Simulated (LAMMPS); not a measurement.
LAMMPS input (classical MD, pair style sw, file CdTeZnSeHgS0.sw):

```
units metal
atom_style atomic
atom_modify map array
boundary p p p
read_data cell.data
replicate 8 8 8
pair_style sw
pair_coeff * * CdTeZnSeHgS0.sw Cd Te Zn Se Hg S
mass 1 112.4140
mass 2 127.6000
mass 3 65.3800
mass 4 78.9710
mass 5 200.5920
mass 6 32.0600
neighbor 1.5 bin
neigh_modify every 1 delay 0 check yes one 6000 page 200000
timestep 0.002
compute xu all property/atom xu yu zu
thermo_style custom step temp pe etotal enthalpy press vol lx ly lz
thermo_modify norm no flush no
thermo 1000
fix br all box/relax aniso 0 vmax 0.001
min_style cg
minimize 0 0.0001 3000 15000
unfix br
velocity all create 900 14511051 dist gaussian mom yes
fix md0 all npt temp 900 2880 0.1 iso 30000 30000 1.0 drag 2.0
run 1500
unfix md0
fix md0 all npt temp 2880 2880 0.1 iso 30000 30000 1.0 drag 2.0
run 1000
unfix md0
fix md0 all npt temp 2880 2880 0.1 iso 30000 30000 1.0
run 3000
unfix md0
change_box all x scale 1.03 y scale 1.03 z scale 1.03 remap
displace_atoms all random 0.6 0.6 0.6 14511051 units box
min_style cg
minimize 0 1 40 200
velocity all create 900 14511051 dist gaussian mom yes
fix md0 all npt temp 900 3420 0.1 iso 30000 30000 1.0 drag 2.0
run 1500
unfix md0
fix md0 all npt temp 3420 3420 0.1 iso 30000 30000 1.0 drag 2.0
run 1000
unfix md0
fix md0 all npt temp 3420 3420 0.1 iso 30000 30000 1.0
run 3000
unfix md0
fix md0 all nvt temp 2880 1260 0.1
run 2000
unfix md0
fix md0 all npt temp 1260 1260 0.1 iso 0 0 1.0 drag 1.0
run 5000
unfix md0
fix md0 all npt temp 1260 1260 0.1 iso 0 0 1.0
run 15000
unfix md0
change_box all x final 0 46.71367 y final 0 46.71367 z final 0 46.71367 remap units box
fix md0 all nvt temp 1260 1260 0.1
run 1500
unfix md0
fix vis all ave/time 2 1 2 c_thermo_press[*] file press.txt
fix md0 all nvt temp 1260 1260 1.0
run 30000
unfix md0
unfix vis
fix md0 all nve
run 4000
unfix md0
```

cell.data:

```
Zn4Se4

8 atoms
6 atom types

0 5.670000 xlo xhi
0 5.670000 ylo yhi
0 5.670000 zlo zhi

Masses

1 112.4140 # Cd
2 127.6000 # Te
3 65.3800 # Zn
4 78.9710 # Se
5 200.5920 # Hg
6 32.0600 # S

Atoms # atomic

1 3 0.000000 0.000000 0.000000
2 4 1.417500 1.417500 4.252500
3 3 0.000000 2.835000 2.835000
4 4 1.417500 4.252500 1.417500
5 3 2.835000 0.000000 2.835000
6 4 4.252500 1.417500 1.417500
7 3 2.835000 2.835000 0.000000
8 4 4.252500 4.252500 4.252500
```

End of the log (thermodynamic rows thinned):

```
# run of 30000 steps: all nvt temp 1260 1260 1.0
   Step         temp           pe       etotal        press          vol           lx           ly           lz
  34592      1270.52     -9006.25     -8333.74       781.26       101937      46.7137      46.7137      46.7137
  35792      1249.15     -9024.95     -8363.75     -2147.19       101937      46.7137      46.7137      46.7137
  36992      1286.87     -9037.84     -8356.67     -852.629       101937      46.7137      46.7137      46.7137
  38192      1293.76     -9008.85     -8324.04      366.178       101937      46.7137      46.7137      46.7137
  39392      1285.01     -9041.39     -8361.21      1130.77       101937      46.7137      46.7137      46.7137
  40592      1263.31     -9049.64     -8380.94     -1222.05       101937      46.7137      46.7137      46.7137
  41792       1221.6     -9055.68     -8409.06     -2339.72       101937      46.7137      46.7137      46.7137
  42992      1262.68     -9047.59     -8379.23      -1081.1       101937      46.7137      46.7137      46.7137
  44192       1249.5      -9067.7     -8406.32     -1557.98       101937      46.7137      46.7137      46.7137
  45392      1275.19     -9081.63     -8406.65     -3069.57       101937      46.7137      46.7137      46.7137
  46592      1258.79     -9070.71     -8404.41     -3214.15       101937      46.7137      46.7137      46.7137
  47792      1280.23     -9088.31     -8410.66     -1830.78       101937      46.7137      46.7137      46.7137
  48992      1241.79     -9067.16     -8409.85     -2284.51       101937      46.7137      46.7137      46.7137
  50192      1259.87     -9093.64     -8426.76     -1262.03       101937      46.7137      46.7137      46.7137
  51392      1256.86     -9099.03     -8433.76     -488.087       101937      46.7137      46.7137      46.7137
  52592      1274.54      -9078.7     -8404.06      408.452       101937      46.7137      46.7137      46.7137
  53792      1266.45     -9100.19     -8429.83      -1043.6       101937      46.7137      46.7137      46.7137
  54992      1266.58     -9099.16     -8428.73     -1719.52       101937      46.7137      46.7137      46.7137
  56192      1258.37     -9124.01     -8457.93     -1943.62       101937      46.7137      46.7137      46.7137
  57392      1272.06     -9109.17     -8435.85     -1208.78       101937      46.7137      46.7137      46.7137
  58592      1245.45      -9098.4     -8439.15     -649.219       101937      46.7137      46.7137      46.7137
  59792      1238.34     -9120.21     -8464.73     -1642.76       101937      46.7137      46.7137      46.7137
  60992      1279.31     -9116.69     -8439.53     -711.198       101937      46.7137      46.7137      46.7137
  62192      1251.59     -9123.71     -8461.22     -2294.74       101937      46.7137      46.7137      46.7137
  63392      1260.64     -9120.49     -8453.21     -1657.38       101937      46.7137      46.7137      46.7137
# run of 4000 steps: all nve
   Step         temp           pe       etotal        press          vol           lx           ly           lz
  64544      1263.12     -9113.14     -8444.55     -1491.99       101937      46.7137      46.7137      46.7137
  64704      1251.22     -9106.85     -8444.55     -2004.29       101937      46.7137      46.7137      46.7137
  64864      1261.77     -9112.43     -8444.55     -829.359       101937      46.7137      46.7137      46.7137
  65024      1261.08     -9112.07     -8444.56     -647.658       101937      46.7137      46.7137      46.7137
  65184      1252.33     -9107.44     -8444.55     -1168.75       101937      46.7137      46.7137      46.7137
  65344      1284.93     -9124.72     -8444.58     -187.893       101937      46.7137      46.7137      46.7137
  65504      1256.93     -9109.86     -8444.54     -883.489       101937      46.7137      46.7137      46.7137
  65664      1242.96     -9102.48     -8444.56     -1118.44       101937      46.7137      46.7137      46.7137
  65824       1268.5     -9116.01     -8444.57     -641.359       101937      46.7137      46.7137      46.7137
  65984      1258.13     -9110.53     -8444.57     -20.4047       101937      46.7137      46.7137      46.7137
  66144      1244.56     -9103.31     -8444.54     -1531.31       101937      46.7137      46.7137      46.7137
  66304      1256.86     -9109.85     -8444.56     -1684.68       101937      46.7137      46.7137      46.7137
  66464      1253.02      -9107.8     -8444.55     -2077.41       101937      46.7137      46.7137      46.7137
  66624      1277.23     -9120.64     -8444.58     -765.351       101937      46.7137      46.7137      46.7137
  66784      1281.86     -9123.09     -8444.58      -122.21       101937      46.7137      46.7137      46.7137
  66944      1252.13     -9107.33     -8444.55      27.0958       101937      46.7137      46.7137      46.7137
  67104      1273.55     -9118.69     -8444.58     -1509.51       101937      46.7137      46.7137      46.7137
  67264      1261.09     -9112.09     -8444.57     -558.538       101937      46.7137      46.7137      46.7137
  67424      1274.61     -9119.23     -8444.55     -1238.64       101937      46.7137      46.7137      46.7137
  67584      1256.44     -9109.63     -8444.57     -2580.97       101937      46.7137      46.7137      46.7137
  67744      1265.72     -9114.53     -8444.56     -483.961       101937      46.7137      46.7137      46.7137
  67904      1275.43     -9119.68     -8444.57     -446.022       101937      46.7137      46.7137      46.7137
  68064      1259.77     -9111.38     -8444.56     -1075.81       101937      46.7137      46.7137      46.7137
  68224      1270.71     -9117.17     -8444.56     -571.467       101937      46.7137      46.7137      46.7137
  68384      1262.04      -9112.6     -8444.57     -555.467       101937      46.7137      46.7137      46.7137
```

- state found: slow or partial motion within 60 ps, no clear phase
- density: 4.808 ± 0.005 g/cm³
- volume per atom: 24.93 ± 0.03 Å³
- enthalpy per atom: -2.015 ± 0.007 eV (still drifting during the 30 ps at constant pressure; the quenched melt had not settled, so this, the density and the volume are not equilibrium values)
- first peak of g(r), Se-Zn: 2.51 Å, height 6.7
- coordination number of Se by Zn: 3.89 (counted to 3.34 Å)
